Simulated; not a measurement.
Some atoms of an NVE trajectory of LiF (rock salt), cell Li32F32, begun in the crystal structure [in the run: it stayed crystalline; mean temperature 294 K (target 300 K); density 2.45 g/cm³, volume +7 % from the start crystal's]; time step 1.5 fs, velocity Verlet. Computed with PBE (plane waves, PAW). On the run's last frame a denser k-mesh moved the forces by 0.003 eV/Å rms, the static pressure by -0.16 GPa and the free energy by -2 meV/atom, which is about how far such values are converged.

```json
[
 {"atom": "F21", "mass (u)": "18.998", "x y z (Å)": "2.11746 4.31685 0.06993", "v (Å/fs)": "-0.005341 -0.001717 0.001748", "F (eV/Å)": "-0.2127 -0.1717 -0.2866"},
 {"atom": "F29", "mass (u)": "18.998", "x y z (Å)": "2.20705 4.21671 4.15086", "v (Å/fs)": "-0.001938 -0.003884 -0.010951", "F (eV/Å)": "-0.6254 0.3960 -0.2804"},
 {"atom": "F30", "mass (u)": "18.998", "x y z (Å)": "2.04767 6.19257 6.24516", "v (Å/fs)": "0.000311 0.001808 -0.002931", "F (eV/Å)": "-0.1716 0.5302 -0.1194"},
 {"atom": "F31", "mass (u)": "18.998", "x y z (Å)": "-0.12122 4.29979 6.19674", "v (Å/fs)": "-0.004799 -0.001959 -0.001275", "F (eV/Å)": "0.2952 -0.0974 -0.0255"},
 {"atom": "Li51", "mass (u)": "6.940", "x y z (Å)": "6.25703 4.16939 1.92794", "v (Å/fs)": "0.011672 0.007750 -0.001476", "F (eV/Å)": "-0.2705 -0.0271 0.1072"},
 {"atom": "Li57", "mass (u)": "6.940", "x y z (Å)": "4.23476 4.26537 3.99975", "v (Å/fs)": "0.006722 -0.004320 0.003822", "F (eV/Å)": "-0.2150 -0.4548 0.0169"}
]
```

Task: Give their positions one step later.

Result: x' = x + vΔt + FΔt²/(2m), with 1 eV/(Å·u) = 0.0096485 Å/fs².
```json
[
 {"atom": "F21", "x' y' z' (Å)": "2.10933 4.31418 0.07239"},
 {"atom": "F29", "x' y' z' (Å)": "2.20379 4.21111 4.13428"},
 {"atom": "F30", "x' y' z' (Å)": "2.04804 6.19558 6.24070"},
 {"atom": "F31", "x' y' z' (Å)": "-0.12824 4.29679 6.19482"},
 {"atom": "Li51", "x' y' z' (Å)": "6.27411 4.18098 1.92589"},
 {"atom": "Li57", "x' y' z' (Å)": "4.24451 4.25818 4.00551"}
]
```
